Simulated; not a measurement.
## Hypothetical I4_132 B: response to strain

The parent structure is B (space group I4_132, No. 214; a hypothetical phase, not in the database extracts checked).

```xyz
4
Lattice="-2.3264 2.3264 2.3264 2.3264 -2.3264 2.3264 2.3264 2.3264 -2.3264" Properties=species:S:1:pos:R:3 pbc="T T T"
B      1.7448     0.5816    -0.5816
B      0.5816    -0.5816     1.7448
B     -0.5816     1.7448     0.5816
B      0.5816     0.5816     0.5816
```

Cartesian axes are those of the cell as printed.

Strains are applied to the cell and any free atomic positions relax; under biaxial strain the out-of-plane vector relaxes too.

Level of theory: Kohn–Sham DFT with the PBE functional, run with PAW and 420 eV plane waves, no spin-orbit coupling.

Notes on the quantities. pressure: mean of the normal stresses, compression positive. gap character: in the cubic cells (base and isotropic strain), k = (0.100, 0.300, 0.300) and P–H (20 % along) are equivalent by symmetry, so the band edge doesn't move between them.

| variant | volume per atom | gap character | pressure | smallest direct gap |
|---|---|---|---|---|
| base | 12.59 Å³ | indirect, k = (0.100, 0.300, 0.300) in the run's primitive reciprocal basis → Γ–P (20 % along) | 0.0 kbar | 2.70 eV |
| biaxial strain −0.78 %, plane normal [110], relaxed out of plane | 12.52 Å³ | indirect, k = (0.300, 0.300, -0.300) in the run's primitive reciprocal basis → Γ | 6.1 kbar | 2.69 eV |
| biaxial strain +1.56 %, plane normal [110], relaxed out of plane | 12.73 Å³ | indirect, k = (0.100, 0.300, -0.300) in the run's primitive reciprocal basis → Γ | -12.3 kbar | 2.63 eV |
| isotropic strain +0.21 % | 12.67 Å³ | indirect, k = (0.100, 0.300, 0.300) in the run's primitive reciprocal basis → Γ–P (20 % along) | -6.7 kbar | 2.69 eV |
| isotropic strain +0.25 % | 12.69 Å³ | indirect, P–H (20 % along) → Γ–P (20 % along) | -7.9 kbar | 2.69 eV |
| tensor shear ε_yz = +2.36 % | 12.58 Å³ | indirect, k = (0.100, 0.300, 0.300) in the run's primitive reciprocal basis → Γ | -0.8 kbar | 2.59 eV |
| tensor shear ε_xz = −0.99 % | 12.59 Å³ | indirect, k = (0.100, 0.300, 0.300) in the run's primitive reciprocal basis → Γ | -0.1 kbar | ? |

Task: What belongs in the blanks?

Result: 
- tensor shear ε_xz = −0.99 %, smallest direct gap: 2.68 eV

Stability against distortions was not tested. Labels are those of the standard path for the cell's own space group. Band edges are the extremes among the sampled k-points, and this path differs between the cubic cells and the sheared or biaxially strained ones, so the shift of the conduction-band edge from Γ–P to Γ may come from the sampling.
